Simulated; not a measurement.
Si (diamond structure, its symmetry lowered to Imma by the stress), PBE with spin-orbit coupling, rigid bands run with an electronic-structure code: Condition of this run: uniaxial stress along [110] of -1.8 GPa (compression positive) (the target of the relaxation). band gap 0.46 eV, N_c = 1.23e19 cm⁻³ and N_v = 1.07e19 cm⁻³ at 300 K, conductivity masses along y (a = (0.02, 2.73, 2.70) Å; b = (2.73, 0.02, 2.70) Å; c = (2.75, 2.75, 0.00) Å) of 0.218 mₑ (electrons) and 0.347 mₑ (holes). Take k_BT = 0.02585 eV.

Q: What thermal injection velocity √(2k_BT/πm) limits a ballistic channel along the direction named?

A: 1.15e7 cm/s for electrons and 9.13e6 cm/s for holes, a ratio of √(m_h/m_e) = 1.26, for dilute carriers.

Q: Find the intrinsic carrier density and the intrinsic Fermi level.

A: n_i = √(N_c N_v) exp(−E_g/2k_BT) = 1.15e19 × exp(−8.90) = 1.6e15 cm⁻³. The level lies (k_BT/2) ln(N_v/N_c) = -2 meV from mid-gap (positive towards the conduction band). Each 0.1 eV added to the gap lowers n_i by a factor of 6.9.

Q: What built-in voltage has an abrupt junction with N_A = 1e16 and N_D = 1e17 cm⁻³, all dopants ionised?

A: V_bi = E_g/e − (k_BT/e) ln(N_c N_v/(N_A N_D)) = 0.46 − 0.02585 × 11.79 = 0.16 V. It follows the computed gap one for one.

Rigid, parabolic bands with the computed gap; PBE makes silicon's gap much too small, so the real n_i is far lower and the real V_bi higher; masses take one relaxation time for all states. Geometry: cell and atoms relaxed with PBEsol.
